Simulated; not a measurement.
Starting geometry of a relaxation of a model of amorphous Hf10Si10O42 on silicon (001), as a relaxation without the moments of this run left it. It is a model cell: composition and starting density were chosen by hand.

```yaml
crystal:
  lattice:
    - [7.73575, 0.00000, 0.00000]
    - [0.00000, 7.73575, 0.00000]
    - [0.00000, 0.00000, 29.68665]
  atoms:
    - { symbol: Si, position: [0.97479, 0.15319, 0.00865] }
    - { symbol: Si, position: [0.00125, 0.82611, 0.01948] }
    - { symbol: Si, position: [0.47318, 0.18888, 0.02164] }
    - { symbol: Si, position: [0.48994, 0.76441, 0.02339] }
    - { symbol: Si, position: [0.21291, 0.20933, 0.06086] }
    - { symbol: Si, position: [0.23083, 0.73045, 0.06377] }
    - { symbol: Si, position: [0.74204, 0.22173, 0.05776] }
    - { symbol: Si, position: [0.75549, 0.73962, 0.06040] }
    - { symbol: Si, position: [0.23581, 0.97704, 0.11144] }
    - { symbol: Si, position: [0.23515, 0.46832, 0.10428] }
    - { symbol: Si, position: [0.72955, 0.98516, 0.10819] }
    - { symbol: Si, position: [0.73631, 0.47798, 0.10238] }
    - { symbol: Si, position: [0.97890, 0.98191, 0.15446] }
    - { symbol: Si, position: [0.98294, 0.48069, 0.14987] }
    - { symbol: Si, position: [0.48610, 0.98904, 0.15569] }
    - { symbol: Si, position: [0.48660, 0.48355, 0.14938] }
    - { symbol: Si, position: [0.97849, 0.23904, 0.19842] }
    - { symbol: Si, position: [0.97991, 0.72701, 0.19768] }
    - { symbol: Si, position: [0.48287, 0.24442, 0.19930] }
    - { symbol: Si, position: [0.48777, 0.73005, 0.19691] }
    - { symbol: Si, position: [0.22818, 0.24757, 0.24398] }
    - { symbol: Si, position: [0.23552, 0.73594, 0.24105] }
    - { symbol: Si, position: [0.73087, 0.24454, 0.24572] }
    - { symbol: Si, position: [0.73222, 0.72724, 0.24455] }
    - { symbol: Si, position: [0.22809, 0.98777, 0.28558] }
    - { symbol: Si, position: [0.23141, 0.49921, 0.29049] }
    - { symbol: Si, position: [0.72738, 0.98471, 0.28708] }
    - { symbol: Si, position: [0.73031, 0.48934, 0.29525] }
    - { symbol: Si, position: [0.97859, 0.98432, 0.33128] }
    - { symbol: Si, position: [0.98851, 0.50130, 0.33913] }
    - { symbol: Si, position: [0.47479, 0.99310, 0.33155] }
    - { symbol: Si, position: [0.47260, 0.49519, 0.33996] }
    - { symbol: Si, position: [0.00206, 0.23113, 0.37608] }
    - { symbol: Si, position: [0.96515, 0.75861, 0.38548] }
    - { symbol: Si, position: [0.48456, 0.23132, 0.38136] }
    - { symbol: Si, position: [0.45623, 0.76044, 0.38213] }
    - { symbol: Si, position: [0.23499, 0.15768, 0.42435] }
    - { symbol: Si, position: [0.21243, 0.82310, 0.42959] }
    - { symbol: Si, position: [0.75313, 0.28943, 0.41534] }
    - { symbol: Si, position: [0.69992, 0.78905, 0.42852] }
    - { symbol: Hf, position: [0.82333, 0.07602, 0.67182] }
    - { symbol: Hf, position: [0.48382, 0.46453, 0.82694] }
    - { symbol: Hf, position: [0.98546, 0.87550, 0.92925] }
    - { symbol: Hf, position: [0.46397, 0.91002, 0.92877] }
    - { symbol: Hf, position: [0.17501, 0.47609, 0.51114] }
    - { symbol: Hf, position: [0.99698, 0.52960, 0.84409] }
    - { symbol: Hf, position: [0.85845, 0.24776, 0.56660] }
    - { symbol: Hf, position: [0.53430, 0.88657, 0.60802] }
    - { symbol: Hf, position: [0.66363, 0.54761, 0.52386] }
    - { symbol: Hf, position: [0.47042, 0.72591, 0.71249] }
    - { symbol: Si, position: [0.53848, 0.46585, 0.94630] }
    - { symbol: Si, position: [0.00763, 0.91602, 0.81098] }
    - { symbol: Si, position: [0.77553, 0.14043, 0.48310] }
    - { symbol: Si, position: [0.46792, 0.47227, 0.60601] }
    - { symbol: Si, position: [0.77969, 0.43881, 0.74221] }
    - { symbol: Si, position: [0.20821, 0.18669, 0.60764] }
    - { symbol: Si, position: [0.94015, 0.41459, 0.93573] }
    - { symbol: Si, position: [0.38200, 0.03487, 0.80150] }
    - { symbol: Si, position: [0.03128, 0.72282, 0.71941] }
    - { symbol: Si, position: [0.67987, 0.86290, 0.84564] }
    - { symbol: O, position: [0.63168, 0.76729, 0.55755] }
    - { symbol: O, position: [0.72476, 0.06892, 0.60705] }
    - { symbol: O, position: [0.88771, 0.57291, 0.70911] }
    - { symbol: O, position: [0.22546, 0.96008, 0.92092] }
    - { symbol: O, position: [0.01707, 0.76131, 0.77372] }
    - { symbol: O, position: [0.38892, 0.51446, 0.55449] }
    - { symbol: O, position: [0.80489, 0.98685, 0.81341] }
    - { symbol: O, position: [0.46625, 0.64537, 0.63931] }
    - { symbol: O, position: [0.46438, 0.22644, 0.80174] }
    - { symbol: O, position: [0.13311, 0.25616, 0.55932] }
    - { symbol: O, position: [0.16871, 0.05020, 0.80582] }
    - { symbol: O, position: [0.34686, 0.32461, 0.62978] }
    - { symbol: O, position: [0.92100, 0.49064, 0.53359] }
    - { symbol: O, position: [0.69413, 0.94891, 0.46676] }
    - { symbol: O, position: [0.47850, 0.66831, 0.96608] }
    - { symbol: O, position: [0.87454, 0.07320, 0.96002] }
    - { symbol: O, position: [0.71421, 0.88037, 0.90006] }
    - { symbol: O, position: [0.45023, 0.30910, 0.97448] }
    - { symbol: O, position: [0.30555, 0.00129, 0.60375] }
    - { symbol: O, position: [0.61156, 0.90537, 0.67680] }
    - { symbol: O, position: [0.94346, 0.32816, 0.88431] }
    - { symbol: O, position: [0.01396, 0.60382, 0.91796] }
    - { symbol: O, position: [0.04666, 0.33290, 0.97732] }
    - { symbol: O, position: [0.02158, 0.18509, 0.63468] }
    - { symbol: O, position: [0.64637, 0.26872, 0.51916] }
    - { symbol: O, position: [0.58161, 0.53067, 0.74816] }
    - { symbol: O, position: [0.67015, 0.42288, 0.59690] }
    - { symbol: O, position: [0.67860, 0.65995, 0.83213] }
    - { symbol: O, position: [0.22630, 0.66351, 0.70789] }
    - { symbol: O, position: [0.43324, 0.90342, 0.76064] }
    - { symbol: O, position: [0.74360, 0.45875, 0.95341] }
    - { symbol: O, position: [0.48645, 0.44868, 0.89336] }
    - { symbol: O, position: [0.20565, 0.69347, 0.47621] }
    - { symbol: O, position: [0.48273, 0.97156, 0.99678] }
    - { symbol: O, position: [0.47434, 0.93939, 0.84740] }
    - { symbol: O, position: [0.01882, 0.80236, 0.85660] }
    - { symbol: O, position: [0.86669, 0.41617, 0.79125] }
    - { symbol: O, position: [0.98195, 0.89999, 0.69386] }
    - { symbol: O, position: [0.24263, 0.52206, 0.82428] }
    - { symbol: O, position: [0.22443, 0.29874, 0.46798] }
    - { symbol: O, position: [0.76230, 0.25853, 0.71446] }
    - { symbol: O, position: [0.67297, 0.61843, 0.46233] }
```

Level of theory: PBE, scalar-relativistic without spin-orbit coupling (plane waves to 420 eV, PAW). Sampling: a 2×2×1 Γ-centred mesh; Fermi-Dirac width 0.01 eV; collinear spin, started from moments on atoms (at the end a net moment of 1.6 μB). The cell may change along c alone.

Bonds are counted up to Si-Si 2.60 Å, Si-Hf 2.89 Å, Si-O 1.98 Å, Hf-Hf 3.34 Å, Hf-O 2.86 Å, O-O 1.58 Å. Two cations that share two anions don't count as bonded, nor two that share one unless they lie closer than Si-Si 2.38 Å, Si-Hf 2.81 Å, Hf-Hf 3.25 Å.

Task: What does the relaxation do?

Result: The energy falls by less than 1 meV/atom in 10 steps, and the largest force component goes from 0.32 to 0.018 eV/Å. The run converged. The volume changes by +0.1 %, to 1777.9 Å³ (the energy change holds a step of up to some meV/atom where a fresh plane-wave basis is taken at the new cell). Stress components of up to 1.0 GPa stay. Mean coordination at one set of cut-offs (metal atoms count anions alone where O, N, F or Cl are present; crystal and film together): Si 4.00 to 3.96, Hf 5.40 to 5.40, O 2.43 to 2.43. The change for Si is no broken bond: one long Si-Si pair (Si37-Si38) stretches very slightly and so passes the cut-off of 2.60 Å.

Task: Which 6 atoms move most, and how (Å, apart from the cell's own change and a common shift)?

Result: 
| atom | dx | dy | dz |
|---|---|---|---|
| Si39 | -0.01 | -0.12 | 0.00 |
| Hf44 | -0.04 | 0.00 | -0.05 |
| O64 | -0.04 | 0.04 | -0.01 |
| O102 | 0.01 | -0.05 | -0.02 |
| O78 | -0.02 | 0.03 | 0.05 |
| O74 | -0.01 | -0.05 | 0.03 |
